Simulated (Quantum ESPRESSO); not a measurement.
Checking a run of Quantum ESPRESSO on Sb2S3 (Pnma, 20 atoms in the cell). The aim is a self-consistent single point with DFT, PBE, plane waves, GBRV 1.5 ultrasoft (PBE) pseudopotentials.

Cell that was meant: a = 11.5228 Å, b = 3.7544 Å, c = 11.1000 Å, α = 90.00°, β = 90.00°, γ = 90.00°.

Part of the input:

```fortran
 celldm(3) = 0.963307149632
 nat = 20
 ntyp = 2
 ecutwfc = 20
 ecutrho = 100
 occupations = 'smearing'
 smearing = 'gaussian'
 degauss = 0.0036749
```

The program printed (abridged):

```
     G-vector sticks info
     --------------------
     sticks:   dense  smooth     PW     G-vecs:    dense   smooth      PW
   [... lines left out ...]
        k(   10) = (  -0.5000000   0.7672918  -0.5190452), wk =   0.2500000
        k(   11) = (  -0.5000000  -1.5345836   0.0000000), wk =   0.1250000
        k(   12) = (  -0.5000000  -1.5345836  -0.5190452), wk =   0.1250000

     Dense  grid:    54757 G-vectors     FFT dimensions: (  72,  24,  72)

     Smooth grid:    39087 G-vectors     FFT dimensions: (  64,  24,  60)

     Initial potential from superposition of free atoms

     starting charge     183.9995, renormalised to     192.0000
     Self-consistent Calculation

     iteration #  1     ecut=    20.00 Ry     beta= 0.70

     total energy              =   -1754.08539872 Ry
     estimated scf accuracy    <       9.19435260 Ry

     iteration #  2     ecut=    20.00 Ry     beta= 0.70

     total energy              =   -1756.38652371 Ry
     estimated scf accuracy    <       4.44851292 Ry

     iteration #  3     ecut=    20.00 Ry     beta= 0.70

     total energy              =   -1757.51249218 Ry
     estimated scf accuracy    <       0.69720621 Ry

   [... 9 blocks of this kind left out ...]

     iteration # 13     ecut=    20.00 Ry     beta= 0.70

     total energy              =   -1757.68810543 Ry
     estimated scf accuracy    <          1.5E-10 Ry

     iteration # 14     ecut=    20.00 Ry     beta= 0.70
     End of self-consistent calculation

     the Fermi energy is     8.4525 ev

!    total energy              =   -1757.68810543 Ry
     estimated scf accuracy    <          7.7E-12 Ry
     smearing contrib. (-TS)   =      -0.00000000 Ry
     internal energy E=F+TS    =   -1757.68810543 Ry

     convergence has been achieved in  14 iterations

     Forces acting on atoms (cartesian axes, Ry/au):

     atom    1 type  1   force =    -0.02845000    0.00000000    0.02183348
     atom    2 type  1   force =     0.02845000    0.00000000   -0.02183348
     atom    3 type  1   force =     0.02845000   -0.00000000    0.02183348
     atom    4 type  1   force =    -0.02845000   -0.00000000   -0.02183348
   [... lines left out ...]

     Total force =     0.139950     Total SCF correction =     0.000011

          total   stress  (Ry/bohr**3)                   (kbar)     P=    -2208.04
  -0.01505351   0.00000000   0.00000000        -2214.45        0.00        0.00
   0.00000000  -0.01492622   0.00000000            0.00    -2195.72        0.00
   0.00000000   0.00000000  -0.01505014            0.00        0.00    -2213.95

   JOB DONE.
```

**Question.** Is this run sound? If not, what is wrong?

**Answer.** The run is not sound. The plane-wave cutoffs (`ecutwfc` = 20 Ry, `ecutrho` = 100 Ry) are far too low for these pseudopotentials, and the huge negative pressure is an artefact of the incomplete basis. Here the cutoffs were meant in Ha, but the code reads a bare number in Ry, so they came out at half their intended size. The output alone can't tell this slip from a cutoff simply chosen too low. To fix it, convert the value to the unit that the key expects. The run converged in 14 iterations without an error; against the sound input the free energy rises by 7.76 eV/atom, the pressure goes from 6.87 to -220.8 GPa, the largest force goes from 1.035 to 0.922 eV/Å and the gap on the mesh goes from 1.291 to 1.357 eV.

The sound input it was made from differs as follows (other fixes are possible):
```diff
- ecutwfc = 20
- ecutrho = 100
+ ecutwfc = 40
+ ecutrho = 200
```

With that input, the run converged in 14 iterations: free energy E − TS -24069.7667 eV; top of the valence band (on the code's own zero) 7.60 eV; gap on the k-point mesh 1.29 eV; pressure 6.87 GPa; largest force (vector length) 1.035 eV/Å (DFT, PBE, plane waves, GBRV 1.5 ultrasoft (PBE) pseudopotentials).

On the sound input: the starting cell comes from a database of computed structures (which also holds hypothetical and non-ambient phases and stackings), without a prior relaxation at this level. Its lattice was rescaled by a random factor within 2.5 % of one. Spin-orbit coupling is off. With a pressure of about 7 GPa the cell is away from its equilibrium volume at this level. Forces in this geometry exceed 1 eV/Å.
